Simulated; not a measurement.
Step 3 of the relaxation of F interstitial started at a bond centre in alpha quartz, charge −1: positions (Å) and forces (eV/Å). Calculation: PBE, PAW (plane waves to 420 eV). 2×2×2 Γ-centred k-points, no spin polarisation. The relaxation began from host sites, with small random moves. Other starts of this defect can end lower.

```
73
Lattice="10.0423 0.0000 0.0000 -5.0211 8.6968 0.0000 0.0000 0.0000 11.0190" Properties=species:S:1:pos:R:3:forces:R:3 pbc="T T T"
Si    -1.7835     2.2091     2.0942   -2.7898    1.6208    2.4122
Si     2.3846     0.0135     3.6633   -0.3524    0.6655   -0.3307
Si     1.5506     2.2305    -0.1275   -0.3370    1.5009   -0.3703
O     -1.1783     3.3542     3.0809   -1.7194    0.7313    2.8832
O      0.8713     1.6126     1.0371    6.1948   -6.6191    2.0381
O      1.4103     1.1273     4.3839    0.4053   -0.6188   -0.2418
O      0.8211     3.6657     4.8327    0.2799    0.0818    0.2270
O      3.3301     0.7003     2.5358    0.2876   -0.0140    0.3905
O      2.9553     2.5894     0.5727    2.8699    1.3663   -0.3108
Si    -1.1896     2.0680     7.3436    0.1415   -0.1617    0.4015
Si     2.4432    -0.0388     9.1313   -0.1639    0.2659    0.4013
Si     1.3182     2.2746     5.5123   -0.2638    0.0644   -0.0359
O     -1.0658     3.2262     8.4785   -0.4523   -0.3822   -0.4830
O      0.2489     1.7899     6.6485   -0.0004    0.0662   -0.0762
O      1.5149     1.0811     9.7685    0.2758   -0.0018   -2.1833
O      0.8722     3.6597    10.2914    0.4519   -0.4723   -0.4430
O      3.3805     0.6696     8.0126    0.4637   -0.1692   -0.4871
O      2.7572     2.5440     6.2056    0.2098    0.0141    0.1238
Si    -3.7088     6.4275     1.8339    0.1686    0.5272   -0.3556
Si    -0.1158     4.3812     3.7242   -0.9230   -0.5577   -0.7900
Si    -1.1830     6.6098    -0.0049   -0.0704    0.1191   -0.0572
O     -3.5796     7.5889     2.9690   -0.0605   -0.3428    0.1297
O     -2.2679     6.1561     1.1236   -0.1492    0.0059    0.0810
O     -1.0739     5.4921     4.4125    0.1164    0.4402    0.2400
O     -1.6926     8.0315     4.8163   -0.0279   -0.0242    0.0851
O      0.7597     5.0456     2.5294    0.3764    0.0580    0.2238
O      0.2460     6.8991     0.7111    0.1052    0.0599    0.0450
Si    -3.7147     6.4082     7.3418    0.1376    0.1068    0.1132
Si    -0.1008     4.3068     9.1773    0.5903    0.5681    1.2249
Si    -1.2010     6.6506     5.5263   -0.1021    0.2037   -0.1547
O     -3.5744     7.5702     8.4599   -0.0464   -0.3218   -0.2058
O     -2.2734     6.1535     6.6437    0.0170   -0.0559    0.0210
O     -1.0512     5.4437     9.8946    0.0953   -0.3137   -0.3118
O     -1.6506     7.9911    10.2860    0.2099   -0.3717   -0.0393
O      0.8263     5.0363     8.0464   -0.0249    0.0797   -0.3659
O      0.2398     6.9088     6.2288    0.0775    0.1274    0.0022
Si     3.8453     2.0727     1.8280   -1.3764    0.1513   -0.9531
Si     7.3820    -0.0188     3.7263   -0.8874   -0.8760   -0.2416
Si     6.2718     2.2658    -0.0340   -1.8191    0.0863   -0.6488
O      3.9513     3.2462     2.9627    0.2107    0.0677    0.2830
O      5.2637     1.7638     1.1362    0.6836   -0.4890    0.2012
O      6.4160     1.0876     4.4179    0.0048    0.1373    0.1101
O      5.8516     3.6687     4.8128    0.0833   -0.0156   -0.0270
O      8.2442     0.6977     2.5705   -0.5189   -1.2191    0.8218
O      7.6262     2.6053     0.6611   -3.2581    0.8620   -0.4163
Si     3.8315     2.0704     7.3391   -0.3163    0.0072    0.1080
Si     7.4083     0.0029     9.1796    0.0524   -0.2770    0.5430
Si     6.3415     2.2881     5.5146   -0.2613   -0.0207    0.2008
O      3.9322     3.2391     8.4644   -0.0918    0.0245   -0.1551
O      5.2710     1.8230     6.6459    0.2662    0.0573   -0.0978
O      6.4249     1.0992     9.8650    0.0277   -0.1370   -0.3451
O      5.7861     3.6633    10.3043   -0.0377   -0.1115   -0.1813
O      8.3635     0.6820     8.0544    0.0338    0.1499   -0.1815
O      7.7786     2.5410     6.2177    0.0271    0.0262   -0.0763
Si     1.3073     6.4102     1.8471   -0.3448   -0.0283   -0.0981
Si     4.9081     4.3515     3.6722   -0.2289   -0.1713   -0.3506
Si     3.8143     6.6266     0.0099    0.1979   -0.1806    0.0841
O      1.4115     7.5612     2.9996    0.1880    0.0767    0.2671
O      2.7435     6.1492     1.1403    0.0982   -0.0396    0.1607
O      3.9417     5.4518     4.3811    0.0217    0.0447    0.0354
O      3.3189     7.9882     4.8285    0.1514    0.1053    0.0912
O      5.8447     5.0477     2.5379   -0.0290   -0.1330    0.2050
O      5.2617     6.8960     0.6967   -0.0496   -0.2585    0.1321
Si     1.3106     6.4146     7.3476   -0.0738   -0.0431    0.3423
Si     4.8728     4.3598     9.1748   -0.2345   -0.1787    0.1996
Si     3.8242     6.6080     5.5166   -0.0538   -0.0356   -0.0021
O      1.4409     7.5749     8.4832    0.0339   -0.0172   -0.1750
O      2.7533     6.1473     6.6454   -0.0173   -0.0829    0.0211
O      3.9337     5.4736     9.8816   -0.0967    0.1467   -0.0823
O      3.3065     7.9867    10.3332   -0.3282    0.6068   -0.5144
O      5.8332     5.0370     8.0490    0.0072   -0.0470   -0.1648
O      5.2621     6.8851     6.2082   -0.0031    0.0040   -0.0427
F     -0.5880     2.3361     1.3333    1.9529    3.5604   -2.8571
```

The cell's energy here lies 9.89 eV above the relaxed end, reached after 31 steps.
